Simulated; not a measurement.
Base system: BaTiO$_{3}$ (space group R3m, No. 160; a = 5.727 Å, c = 7.071 Å (hexagonal axes)). Axes: x lies along a and z along c of the hexagonal cell.

(Cell as relaxed with PBE.)

Levels (PAW, earlier PAW set): PBE (420 eV, scalar-relativistic without spin-orbit coupling); r2SCAN (500 eV, without spin-orbit coupling).

Each level relaxes its own structure.

| base | PBE | r2SCAN |
|---|---|---|
| volume per atom | 13.39 Å³ | 13.03 Å³ |
| lattice parameter a | 5.727 Å | 5.680 Å |

One thing is altered: tensile biaxial strain of 0.77 % in the plane normal to [001], as in epitaxy on a mismatched substrate; the out-of-plane cell vector and the atoms relax.

```tsv
quantity	PBE	r2SCAN
out-of-plane strain	-0.17 %	…
pressure (mean of the normal stresses, compression positive)	-1.36 GPa	…
energy relative to the base (free energy F)	+1.3 meV/atom	…
```

Task: Predict the r2SCAN column.

Result: 
- out-of-plane strain, r2SCAN: -0.21 %
- pressure (mean of the normal stresses, compression positive), r2SCAN: -1.58 GPa
- energy relative to the base (free energy F), r2SCAN: +1.5 meV/atom

PBE's out-of-plane strain lies 0.034 % above r2SCAN's; PBE's pressure lies 0.228 GPa above r2SCAN's. Neither level is exact; r2SCAN is the comparison here, not a measurement.

Whether these cells are dynamically stable was not tested. The final runs are not spin-polarised. This is not the structure that BaTiO3 has at room temperature and ambient pressure.
